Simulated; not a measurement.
An ideal cubic perovskite cell is held by its symmetry; such compounds can tilt or shift off centre at room temperature. The starting structures come from a database of crystals and need not be the phases stable at ambient conditions.

 Where the default PAW files enter, the runs use the earlier of the program's two default sets.

Crystal: Li₃BrO (Pm-3m, anti-perovskite, not sure to be the ambient phase, 5 atoms a cell, 12.3 Å³ an atom); planes in its conventional cell.

Method: PBEsol (plane waves, PAW).

The gap is the functional's own. No spin-orbit coupling. Mid-gap values are interpolated on the energy grid.

```csv
plane,area of the cell (Å²),mid-gap κ (1/Å),largest κ in the gap (1/Å)
(001),15.6,0.29,0.32
(110),22.1,___,___
(111),27.0,0.32,___
```

Problem. The slowest decay depends on the direction. Supply the withheld values.

Solution. 
- (110), mid-gap κ (1/Å): 0.33
- (110), largest κ in the gap (1/Å): 0.34
- (111), largest κ in the gap (1/Å): 0.33
